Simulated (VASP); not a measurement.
# Nb: energy against strain

Nb (bcc, Im-3m, 17.998 Å³/atom and stress up to 0.06 GPa in the relaxed cell, cube axes along x, y and z) under a strain ε along a cube axis (axis z), the other axes held. r2SCAN in VASP (plane waves, PAW), 480 eV, 18×18×18 Γ-centred mesh, Methfessel-Paxton smearing 0.10 eV.

Here s stands for strain and y for E less E0.

| strain (%) | E less E0 (meV/atom) |
|---|---|
| -1.50 | 3.57 |
| -1.00 | 1.66 |
| -0.50 | 0.49 |
| 0.00 | 0.00 |
| 0.50 | 0.17 |
| 1.00 | 1.01 |
| 1.50 | 2.51 |
| 3.00 | ? |

Question: Using a parabola, estimate the missing y at s = 3.00 from the other rows, showing the fit.

Answer: Least squares gives y = -0.009 - 0.3429·s + 1.3533·s². Residuals (row less fit): 0.020, -0.027, -0.011, 0.009, 0.012, 0.009, -0.012; standard error 0.020 (degrees of freedom: 4). Twice the quadratic coefficient over the volume, 2 × 1.3533 meV × 10⁴ × 0.1602 / 17.998 Å³, is the elastic constant C11 = about 240 GPa. At the withheld row, y = -0.009 - 0.3429 × 3.0 + 1.3533 × 3.0² = 11.142 meV/atom. The calculation gives 10.94 meV/atom, 0.202 meV/atom below the prediction (1.8 % of the range of y in the table). The row lies outside the fitted rows, so this is an extrapolation. From the scatter of the fitted rows alone, a prediction at this place has a standard error of 0.078 meV/atom, so the miss is 2.6 times that.

A polynomial of degree 3 through the 12 other runs of the series gives 10.87 there. In a metal these values are sensitive to mesh and smearing; energies are taken to zero smearing, stresses follow the free energy. The linear term of the fit is larger than the small stress of the relaxed cell allows, so most of it is a numerical offset between energies and stresses (smearing, and a plane-wave basis that changes with the cell at fixed cutoff), not a property of Nb. The runs aren't spin-polarised. Rows are the converged runs of the series near zero and its far end, less any whose ions stayed unrelaxed beside relaxed ones; series whose fitted rows scatter by over a few per cent of the range, as at a crossing or softening among them, aren't shown in this form. Most that stay on the fit to the last digits aren't either.
